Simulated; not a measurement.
H2O on the (0001) surface of alpha quartz (every outer O closed by H; a constructed slab, bottom: O), one in a cell of 22 Å², started at the site 'top O'

Host crystal: alpha quartz, with a band gap (PBE, scalar-relativistic without spin-orbit coupling).

Method: PBE with D3(BJ) dispersion (plane waves to 420 eV, PAW).

Slab: 24 atoms, 9.4 Å thick at the start with caps and adatoms under the adsorbate (thin: gaps and levels are the slab's own); k 5x5x1, smearing 0.01 eV, dipole-corrected; 10 atoms held, the rest relaxed; no symmetry held; no spin, no spin-orbit, no U. At the end no host atom lies within bonding distance. In D3-corrected PBE it is, or lies within 0.03 eV of, the lowest of the starts that converged.

| Quantity | Value |
|---|---|
| adsorption energy against H2O(g) | -642 meV |
| gap of the slab on its k-mesh | 5.51 eV |
| highest filled level below the top vacuum level | 7.32 eV |
| change of the step from the bottom to the top vacuum level, against the clean slab | -0.64 eV |
| energy released by relaxation | 3.98 eV |
| height of the binding atom over the mean of the host atoms within 0.3 Å of the top one | 2.127 bohr |
| nearest host atoms of the binding atom | H at 1.58 Å, O at 2.59 Å, O at 2.68 Å |
| largest move of a host atom | 0.73 Å |
| caution | the clean host was not checked against rearrangement in a larger or rattled cell |
| note | in the relaxation the adsorbate left its starting site by 1.6 Å |
| cost | roughly 16 core-minutes |

A negative adsorption energy means that the adsorbate is more stable on the surface than in its reference.
